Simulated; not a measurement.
Consider NiSb in the NiAs type structure (space group P6_3/mmc, No. 194; a = 3.9210 Å, c = 5.0635 Å; not spin-polarised; relaxed with 0.1 eV smearing).

Computed with PBEsol (PAW, spin-orbit coupling left out).

Before the change:

| Item | Result |
|---|---|
| Pressure | 0.0 GPa |
| Band gap | zero |

It is then changed as follows: every lattice vector is stretched by 2.24 %, atoms relaxed at fixed cell.

Task: How does this affect the energy relative to the base, pressure and band gap?

Result: The energy rises by 28 meV/atom; the pressure (mean of the normal stresses, compression positive) goes from zero to -7.3 GPa; the band gap remains zero.

The cells carry an imposed strain or load. No phonon test of stability was made. Seeded moments were not kept for the base. All final runs are without spin polarisation.
